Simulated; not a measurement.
The reference is PbTe in the rock salt structure (space group Fm-3m, No. 225; a = 6.569 Å). Axes: x, y, z lie along the cube axes.

The values are results of plane-wave PAW DFT at the PBE level (unnamed code 420 eV), spin-orbit coupling left out, not measurements.

Strains are applied to the cell and any free atomic positions relax.

One change was made to it. Results:

The energy increases by 2.5 meV/atom; the valley order (the lowest conduction-band minima on the path, energy above the VBM, named in the base's zone) becomes L along [1-11] 0.64 eV; L along [111] 0.82 eV; a point along [1-10], about 0.5 Å⁻¹ from Γ 1.13 eV; a point along [110], about 0.6 Å⁻¹ from Γ 1.43 eV (base: L along ⟨111⟩ 0.83 eV; a point along ⟨110⟩, about 0.5 Å⁻¹ from Γ 1.36 eV; a point along ⟨100⟩, about 0.3 Å⁻¹ from Γ 1.81 eV).

Task: Which change produced these results?
A) tensor shear ε_xy = +2.00 %
B) tensor shear ε_xy = +1.14 %
C) tensor shear ε_xy = +0.57 %

Result: A, tensor shear ε_xy = +2.00 %. For comparison, the valley order in the other runs: tensor shear ε_xy = +0.57 % gives L along [1-11] 0.78 eV; L along [111] 0.83 eV; a point along [1-10], about 0.5 Å⁻¹ from Γ 1.30 eV; a point along [110], about 0.5 Å⁻¹ from Γ 1.38 eV; tensor shear ε_xy = +1.14 % gives L along [1-11] 0.72 eV; L along [111] 0.83 eV; a point along [1-10], about 0.5 Å⁻¹ from Γ 1.23 eV; a point along [110], about 0.6 Å⁻¹ from Γ 1.40 eV.

Spin-orbit coupling, missing from the scalar runs, can matter with Pb and Te. The levels and masses belong to the bands next to the band gap. No phonon test of stability was made.
